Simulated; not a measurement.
Effect of biaxial strain −4.47 %, plane normal [001], relaxed out of plane on MoS2

Take MoS2 in the 2H-MoS2 type structure (space group P6_3/mmc, No. 194; a = 3.173 Å, c = 12.437 Å; layered, stacked along the Cartesian z axis) as the base. Axes: x lies along a and z along c of the hexagonal cell.

Modification: biaxial strain −4.47 %, plane normal [001], relaxed out of plane (Cartesian); in-plane vectors clamped, the third vector and the atoms free.

Calculations: r2SCAN+rVV10/PAW, no spin-orbit coupling. k-mesh 12×12×3 (Γ-centred); smearing 0.05 eV (Fermi–Dirac).

| quantity | base | changed | shift |
|---|---|---|---|
| space group | P6_3/mmc (No. 194) | P6_3/mmc (No. 194) | – |
| band gap | 1.01 eV | 1.25 eV | +0.24 eV |
| smallest direct gap | 1.74 eV | 2.24 eV | +0.492 eV |
| width of the top valence band | 1.68 eV | 1.34 eV | -0.34 eV |
| hole mass | 0.87 mₑ along c, 0.69 mₑ across (at Γ) | 0.67 mₑ out of plane, 1.4 mₑ in plane (at Γ) | – |
| valence-band top at Γ (three highest levels, from the VBM) | 0.00, -1.13, -1.36 eV | 0.00, -1.31, -1.40 eV | – |
| out-of-plane strain | – | +2.03 % | – |
| ratio −ε⊥/ε∥ | – | 0.45 | – |
| mean in-plane stress (compression positive) | – | +15.1 GPa | – |

Final structure (turned so that z lies along the plane normal):

```yaml
crystal:
  lattice:
    - [3.03117, 0.00000, 0.00000]
    - [1.51558, 2.62507, 0.00000]
    - [0.00000, 0.00000, 12.68883]
  atoms:
    - { symbol: Mo, position: [0.33333, 0.33333, 0.25000] }
    - { symbol: Mo, position: [0.66667, 0.66667, 0.75000] }
    - { symbol: S, position: [0.33333, 0.33333, 0.62351] }
    - { symbol: S, position: [0.66667, 0.66667, 0.12351] }
    - { symbol: S, position: [0.66667, 0.66667, 0.37649] }
    - { symbol: S, position: [0.33333, 0.33333, 0.87649] }
```

Effective masses come from finite differences of ±0.01 Å⁻¹. Stability against distortions was not tested.
